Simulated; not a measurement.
Step 2 of the relaxation of Al on the Ta site in epsilon TaN, charge 0: positions (Å) and forces (eV/Å). Method: PBE, PAW (plane waves to 420 eV). 4×4×4 Γ-centred k-points, no spin polarisation. The relaxation began from host sites. No random moves were made, so the site's symmetry is held.

```
72
Lattice="10.4545 0.0000 0.0000 -5.2273 9.0539 0.0000 0.0000 0.0000 8.7642" Properties=species:S:1:pos:R:3:forces:R:3 pbc="T T T"
Al     0.0000     0.0000     0.0000    0.0000    0.0000    0.0000
Ta    -0.0032     2.9998     1.4643    0.1404    0.1489    0.0094
Ta     2.5995     1.4971     1.4643    0.0587    0.1960    0.0094
N     -1.0025     1.7363     0.0000    0.4416   -0.7649    0.0000
N      2.0050     0.0000     0.0000   -0.8832    0.0000    0.0000
N      1.5862     2.7475     0.0000   -0.0073   -0.0126    0.0000
Ta     0.0000     0.0000     3.0326    0.0000    0.0000   -1.4359
Ta     0.0053     3.0265     4.3821   -0.0648    0.0518    0.0000
Ta     2.6184     1.5178     4.3821    0.0773   -0.0303    0.0000
N     -1.0233     1.7723     2.9342   -0.0293    0.0508   -0.0531
N      2.0465     0.0000     2.9342    0.0587    0.0000   -0.0531
N      1.5956     2.7636     2.9267   -0.0059   -0.0102    0.0258
Ta     0.0000     0.0000     5.7317    0.0000    0.0000    1.4359
Ta    -0.0032     2.9998     7.2999    0.1404    0.1489   -0.0094
Ta     2.5995     1.4971     7.2999    0.0587    0.1960   -0.0094
N     -1.0233     1.7723     5.8300   -0.0293    0.0508    0.0531
N      2.0465     0.0000     5.8300    0.0587    0.0000    0.0531
N      1.5956     2.7636     5.8375   -0.0059   -0.0102   -0.0258
Ta    -2.6121     4.5243     0.0000   -0.0140    0.0243    0.0000
Ta    -2.6277     7.5568     1.4643    0.0587   -0.1960    0.0094
Ta     0.0000     6.0359     1.4545    0.0000    0.0000    0.0928
N     -3.6410     6.3064     0.0000   -0.0073    0.0126    0.0000
N     -0.5608     4.5189     0.0000   -0.0529    0.0157    0.0000
N     -1.0334     7.2801     0.0000    0.0401    0.0380    0.0000
Ta    -2.6079     4.5170     2.9213   -0.0440    0.0763   -0.0025
Ta    -2.6089     7.5361     4.3821    0.0773    0.0303    0.0000
Ta     0.0000     6.0359     4.3821    0.0000    0.0000    0.0000
N     -3.6317     6.2903     2.9267   -0.0059    0.0102    0.0258
N     -0.5585     4.5271     2.9161   -0.0365   -0.0107    0.0289
N     -1.0275     7.2740     2.9161    0.0090    0.0369    0.0289
Ta    -2.6079     4.5170     5.8429   -0.0440    0.0763    0.0025
Ta    -2.6277     7.5568     7.2999    0.0587   -0.1960   -0.0094
Ta     0.0000     6.0359     7.3098    0.0000    0.0000   -0.0928
N     -3.6317     6.2903     5.8375   -0.0059    0.0102   -0.0258
N     -0.5585     4.5271     5.8481   -0.0365   -0.0107   -0.0289
N     -1.0275     7.2740     5.8481    0.0090    0.0369   -0.0289
Ta     5.2242     0.0000     0.0000    0.0280    0.0000    0.0000
Ta     5.2273     3.0180     1.4545    0.0000    0.0000    0.0928
Ta     7.8582     1.5027     1.4643   -0.1991   -0.0472    0.0094
N      4.1939     1.7738     0.0000    0.0401   -0.0380    0.0000
N      7.2821     0.0000     0.0000    0.0146    0.0000    0.0000
N      6.8214     2.7451     0.0000    0.0128    0.0537    0.0000
Ta     5.2158     0.0000     2.9213    0.0881    0.0000   -0.0025
Ta     5.2273     3.0180     4.3821    0.0000    0.0000    0.0000
Ta     7.8309     1.5087     4.3821   -0.0124    0.0820    0.0000
N      4.1998     1.7799     2.9161    0.0090   -0.0369    0.0289
N      7.2634     0.0000     2.9267    0.0118    0.0000    0.0258
N      6.8132     2.7472     2.9161    0.0275    0.0262    0.0289
Ta     5.2158     0.0000     5.8429    0.0881    0.0000    0.0025
Ta     5.2273     3.0180     7.3098    0.0000    0.0000   -0.0928
Ta     7.8582     1.5027     7.2999   -0.1991   -0.0472   -0.0094
N      4.1998     1.7799     5.8481    0.0090   -0.0369   -0.0289
N      7.2634     0.0000     5.8375    0.0118    0.0000   -0.0258
N      6.8132     2.7472     5.8481    0.0275    0.0262   -0.0289
Ta     2.6152     4.5296     0.0000   -0.0140   -0.0243    0.0000
Ta     2.6310     7.5512     1.4643   -0.1991    0.0472    0.0094
Ta     5.2241     6.0541     1.4643    0.1404   -0.1489    0.0094
N      1.5942     6.3088     0.0000    0.0128   -0.0537    0.0000
N      4.6665     4.5350     0.0000   -0.0529   -0.0157    0.0000
N      4.2248     7.3176     0.0000    0.4416    0.7649    0.0000
Ta     2.6194     4.5369     2.9213   -0.0440   -0.0763   -0.0025
Ta     2.6036     7.5452     4.3821   -0.0124   -0.0820    0.0000
Ta     5.2325     6.0274     4.3821   -0.0648   -0.0518    0.0000
N      1.5860     6.3067     2.9161    0.0275   -0.0262    0.0289
N      4.6688     4.5268     2.9161   -0.0365    0.0107    0.0289
N      4.2040     7.2816     2.9342   -0.0293   -0.0508   -0.0531
Ta     2.6194     4.5369     5.8429   -0.0440   -0.0763    0.0025
Ta     2.6310     7.5512     7.2999   -0.1991    0.0472   -0.0094
Ta     5.2241     6.0541     7.2999    0.1404   -0.1489   -0.0094
N      1.5860     6.3067     5.8481    0.0275   -0.0262   -0.0289
N      4.6688     4.5268     5.8481   -0.0365    0.0107   -0.0289
N      4.2040     7.2816     5.8300   -0.0293   -0.0508    0.0531
```

The cell's energy here lies 0.18 eV above the relaxed end, reached after 5 steps.
